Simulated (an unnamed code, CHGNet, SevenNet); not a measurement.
**SiRh (Pnma, No. 62; structure not from a measured cell): equilibrium volume per atom by level of theory**

No measured value is used here.

| level (code) | value (Å³/atom) |
|---|---|
| CHGNet 0.3.0 (CHGNet) | 13.94 |
| SevenNet-0 (SevenNet) | 13.99 |
| LDA (unnamed code) | 13.26 |
| PBE (unnamed code) | 13.92 |
| PBEsol (unnamed code) | 13.50 |
| PBE-D3(BJ) (unnamed code) | 13.46 |
| PBE-D4 (unnamed code) | 13.44 |

CHGNet 0.3.0, SevenNet-0, LDA, PBE, PBEsol, PBE-D3(BJ), PBE-D4: the relaxation could not lower the start's symmetry, so the cell can be a saddle point above a distorted one. The unnamed code's density-functional and Hartree–Fock values are scalar-relativistic unless marked +SOC, with PAW data made under PBE.

Machine-learned potentials (CHGNet 0.3.0, SevenNet-0) are trained on DFT data, which may include these solids.

The unnamed code is a program for electronic structure.
